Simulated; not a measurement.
An input (PBE (PAW, no SOC)):

Input:
```yaml
crystal:
  lattice:
    - [3.9261138927, 0, 0]
    - [0, 3.9261138927, 0]
    - [1.9630569463, -1.9630569463, 2.7146407823]
  atoms:
    - { symbol: Si, position: [0, 0, 0] }
    - { symbol: Si, position: [0.75, 0.75, 0.5] }
basis: { ecutwfc: 420, ecutrho_ratio: 4, xc_grid: 2, fft_grid_basis: typed }
kpoints: { mp_grid: { grid: [10, 10, 10] } }
hamiltonian:
  xc: pbe
  dispersion: none
  pseudopotentials: { kind: paw }
scf: { occupations: { method: fermi_dirac, width: 0.05 } }
relax: { f_tol: 0.005, max_steps: 50, cell: { stress_tol: 0.01, fix: [a, b, gamma] } }
output: { forces: true, stress: true }
checkpoint: { write: state.ck, write_every: 1000 }
```

Q: Which symmetry and how many k-points will the program report, and about how many plane waves at Γ?

A: Space group I41/amd (ITA 141) with 16 operations, k-points 102 of 1000, and 845 plane waves at Γ.

Q: And the final pressure?

A: -1.60 GPa (compression positive).

The cells carry an imposed strain or load. Whether these cells are dynamically stable was not tested. The cell was made from Si in the diamond structure (space group Fd-3m, No. 227) by this change: biaxial strain +1.50 %, plane normal [001], relaxed out of plane.
